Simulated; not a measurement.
Unnamed-code run on MoTe2 (P1, 6 atoms in the cell): self-consistent single point.

Method: PBE (plane waves, PAW; the unnamed code).

```xyz
6
Lattice="1.7600 -3.0484 0.0000 1.7600 3.0484 0.0000 0.0000 0.0000 13.9600" Properties=species:S:1:pos:R:3 pbc="T T T"
Te     1.7276     1.0577    12.2414
Te     1.7526    -1.0183     5.3051
Te     1.7650    -1.0377     1.6878
Te     1.8092     1.0115     8.6818
Mo     1.7562     1.0537     3.4910
Mo     1.7494    -1.0670    10.4729
```

Reference input (self-consistent single point, DFT, PBE, plane waves, default PAW files): basis.ecutwfc = 420 eV; kpoints.mp_grid.grid = 5 5 1; hamiltonian.xc = pbe; hamiltonian.pseudopotentials = {kind: paw} (the program's default PAW files); scf.occupations.method = fermi_dirac; scf.occupations.width = 0.05 eV. This run's input differs from it in these lines:

Unnamed-code input:
```diff
@@ -15,3 +15,3 @@
 kpoints:
-  mp_grid: { grid: [5, 5, 1] }
+  mp_grid: { grid: [5, 5, 2] }
 hamiltonian:
```

Output (repeated stretches shortened):

```
SCF iter   1: F=—  HF=-37833.294813 eV  |F-HF|=—  |Δ(HF+E_count)|=         —  Δρ=4.20e-3  dr2=9.62e-3  ethr=1.77e-3  ⟨swp⟩=7.7  Hψ=5706  notcnv=0  defer=1
all-band conjugate gradients solve this SCF's bands
preconditioner: auto → Resta (q_TF=auto, 2.515 Å⁻¹)
SCF iter   2: F=—  HF=-37833.302680 eV  |F-HF|=—  |Δ(HF+E_count)|=   7.87e-3  Δρ=2.47e-3  dr2=3.16e-3  ethr=1.05e-5  ⟨swp⟩=2.0  Hψ=2219  notcnv=0  defer=14
   [... lines left out ...]
SCF iter   6: F=—  HF=-37833.306880 eV  |F-HF|=—  |Δ(HF+E_count)|=   1.33e-5  Δρ=4.82e-5  dr2=8.51e-6  ethr=1.39e-8  ⟨swp⟩=2.0  Hψ=1856  notcnv=0  defer=14
SCF iter   7: F=—  HF=-37833.306882 eV  |F-HF|=—  |Δ(HF+E_count)|=   2.05e-6  Δρ=2.46e-5  dr2=3.08e-6  ethr=9.25e-9  ⟨swp⟩=2.0  Hψ=1760  notcnv=0  defer=14
SCF iter   8: F=—  HF=-37833.306882 eV  |F-HF|=—  |Δ(HF+E_count)|=   6.42e-8  Δρ=8.13e-6  dr2=1.63e-7  ethr=3.35e-9  ⟨swp⟩=2.0  Hψ=1560  notcnv=0  defer=14
SCF iter   9: F=-37833.306882 eV  HF=-37833.306882 eV  |F-HF|=4.90e-9  |Δ(HF+E_count)|=   9.12e-8  Δρ=2.41e-6  dr2=1.27e-8  ethr=1.09e-10  ⟨swp⟩=10.2  Hψ=5550  notcnv=0
SCF 1 converged in 9 iterations: F = -37833.306882 eV  dr2 = 1.27e-8
Free energy (F): -37833.306882 eV
Internal energy: -37833.306797 eV  (E = F + TS)
E sigma→0 (E₀):  -37833.306840 eV
Entropy (-TS):   -0.000085 eV (-0.014 meV/atom)
Fermi energy:    12.809359 eV
--- Forces (eV/Å), atoms counted from 1 ---
  atom   1  Te     0.17723810    -0.65482141     0.70336278
  atom   2  Te     0.02748379     0.27033007     0.03577003
  atom   3  Te    -0.06770416     0.39922270    -0.17585310
  atom   4  Te    -0.43634471    -0.35981281    -0.41384935
  atom   5  Mo     0.04121764    -0.67712917     0.13040458
  atom   6  Mo     0.25810912     1.02221122    -0.27983564
--- Stress (GPa, compression-positive) ---
        4.128963       0.122957       1.254658
        0.122957       2.147179      -0.720444
        1.254658      -0.720444       4.372424
  P = ⅓ Tr σ = 3.5495 GPa (35.495 kbar)
  The stress holds the Pulay correction. Without it, at fixed plane waves, as pw.x and ABINIT print it: P = 3.5181 GPa
```

The run converged in 9 iterations. Against the reference run the free energy goes down by 9.0 meV/atom, the pressure goes from 3.73 to 3.55 GPa, the largest force hardly changes (1.090 to 1.091 eV/Å) and the gap on the mesh hardly changes (0.693 to 0.694 eV).

The starting cell has typed, rounded lattice constants, without a prior relaxation at this level. Its atoms were displaced at random from the sites of space group no. 194. Spin-orbit coupling is off. With a pressure of about 4 GPa the cell is away from its equilibrium volume at this level. Forces in this geometry exceed 1 eV/Å. The unnamed code's pressure includes its estimate of the finite-basis (Pulay) stress.
